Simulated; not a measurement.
## A computed series for SiC: response to strain

Base system: SiC (space group P6_3mc, No. 186).

```
SiC
1.0
    3.09415     0.00000     0.00000
   -1.54707     2.67961     0.00000
    0.00000     0.00000    10.12926
Si C
4 4
Direct
  0.00000   0.00000   0.50031
  0.00000   0.00000   0.00031
  0.33333   0.66667   0.25025
  0.66667   0.33333   0.75025
  0.00000   0.00000   0.31285
  0.00000   0.00000   0.81285
  0.33333   0.66667   0.06221
  0.66667   0.33333   0.56221
```

Cartesian axes are those of the cell as printed.

Strains are applied to the cell and any free atomic positions relax.

The values are results of DFT with PBE, PAW potentials and a 420 eV plane-wave cutoff, no SOC, not measurements.

Notes on the quantities. energy relative to the base: free energy F.

| variant | energy relative to the base | band gap | shortest interatomic distance | smallest direct gap |
|---|---|---|---|---|
| base | 0 meV/atom | 2.22 eV | 1.893 Å | 3.34 eV |
| tensor shear ε_xz = +1.60 % | +5.3 meV/atom | 2.08 eV | 1.885 Å | 3.29 eV |
| tensor shear ε_xz = +2.00 % | +8.2 meV/atom | 2.02 eV | 1.883 Å | 3.26 eV |
| tensor shear ε_xz = +0.80 % | +1.3 meV/atom | 2.17 eV | 1.889 Å | 3.33 eV |
| tensor shear ε_xz = +0.40 % | +0.3 meV/atom | 2.21 eV | 1.891 Å | 3.34 eV |
| tensor shear ε_xz = +1.20 % | +3.0 meV/atom | 2.13 eV | 1.887 Å | 3.31 eV |

No phonon test of stability was made.
